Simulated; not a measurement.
Diamond (C) under load (space group I4_1/amd, as the stress makes the cubic cell tetragonal), the program with PBE, rigid bands. Condition of this run: uniaxial stress along [001] of 55 GPa (compression positive) (the target of the relaxation). Band gap 2.67 eV, N_c = 1.84e19 cm⁻³ and N_v = 5.30e18 cm⁻³ at 300 K, conductivity masses along z (a = (0.00, 1.79, 1.68) Å; b = (1.79, 0.00, 1.68) Å; c = (1.79, 1.79, 0.00) Å) of 1.48 mₑ (electrons) and 0.652 mₑ (holes). Take k_BT = 0.02585 eV.

Q: A film of it is 3 nm thick, with its normal along the direction named. Estimate the confinement energies in an infinite well.

A: ħ²π²/(2m t²) = 0.376 eV·nm²/(m/mₑ × t²) gives 28.2 meV for electrons and 64.1 meV for holes, so the gap would widen to about 2.76 eV. Finite barriers and nonparabolic bands lower this, and with several valleys or bands the heaviest mass along the normal sets the lowest level, not this average.

Q: What built-in voltage has an abrupt junction with N_A = 1e17 and N_D = 1e18 cm⁻³, all dopants ionised?

A: V_bi = E_g/e − (k_BT/e) ln(N_c N_v/(N_A N_D)) = 2.67 − 0.02585 × 6.88 = 2.49 V, for the computed gap.

Q: Find the intrinsic carrier density and the intrinsic Fermi level.

A: n_i = √(N_c N_v) exp(−E_g/2k_BT) = 9.88e18 × exp(−51.64) = 3.7e-4 cm⁻³. The level lies (k_BT/2) ln(N_v/N_c) = -16 meV from mid-gap (positive towards the conduction band). Each 0.1 eV added to the gap lowers n_i by a factor of 6.9.

Rigid bands with the computed gap; masses take one relaxation time for all states. Spin-orbit coupling is left out. Geometry: cell and atoms relaxed with PBEsol.
